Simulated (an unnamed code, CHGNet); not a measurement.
**How the volume per atom of GePd2 (P-62m, No. 189; Fe2P type) moves with the method**

No measured value is used here.

```tsv
level (code)	value (Å³/atom)
CHGNet 0.3.0 (CHGNet)	15.64
LDA (unnamed code)	14.34
PBE (unnamed code)	15.42
PBEsol (unnamed code)	14.71
PBE-D3(BJ) (unnamed code)	14.81
r²SCAN (unnamed code)	15.04
r²SCAN-D4 (unnamed code)	14.90
```

CHGNet 0.3.0, LDA, PBE, PBEsol, PBE-D3(BJ), r²SCAN, r²SCAN-D4: the relaxation could not lower the start's symmetry, so the cell can be a saddle point above a distorted one. The unnamed code's density-functional and Hartree–Fock values are scalar-relativistic unless marked +SOC, with PAW data made under PBE.

Machine-learned potentials (CHGNet 0.3.0) are trained on DFT data, which may include these solids.

The unnamed code is a first-principles code.
